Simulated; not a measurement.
We consider P3N5 (C2/c, No. 15; cell taken from a computed entry), described by r²SCAN (plane waves, PAW).

Run with plane-wave cutoff 560 eV, 8×8×4 k mesh (along the axes of the cell as run), Fermi–Dirac smearing 0.01 eV, scalar-relativistic PAW data made under PBE.

Cell (relaxed with PBEsol):

Space group C2/c (No. 15); a = 8.1628 Å, b = 5.8697 Å, c = 9.2159 Å, α = γ = 90.00°, β = 115.80°

```json
[
 {"atom": "P", "site": "4e", "symmetry": "2", "x": "0.0000", "y": "0.5179", "z": "0.2500"},
 {"atom": "P", "site": "8f", "symmetry": "1", "x": "0.1346", "y": "0.2041", "z": "0.5557"},
 {"atom": "N", "site": "8f", "symmetry": "1", "x": "0.1446", "y": "0.3559", "z": "0.4005"},
 {"atom": "N", "site": "8f", "symmetry": "1", "x": "0.3666", "y": "0.1384", "z": "0.3072"},
 {"atom": "N", "site": "4a", "symmetry": "-1", "x": "0.0000", "y": "0.0000", "z": "0.0000"}
]
```
(The calculation used a cell of 16 atoms; values per cell refer to that cell.)

Problem. Give the computed band gap, smallest direct gap on the k points sampled and direct gap at Γ.

Solution. 
- band gap = 4.10 eV (indirect)
- smallest direct gap on the k points sampled = 4.37 eV
- direct gap at Γ = 4.83 eV

Measured, for comparison: band gap 5.87 ± 0.2 eV (temperature not stated, no zero-point or thermal correction, soft X-ray emission and absorption; as tabulated in Tolhurst et al. (2016), doi:10.1002/chem.201601149). Computed (rounded) less measured: band gap -1.77 eV.

Note: cell and atoms aren't relaxed at this level (largest force component 0.15 eV/Å, pressure -2.6 GPa); this cell isn't known to be the ambient phase, and symmetry holds it in the calculation.
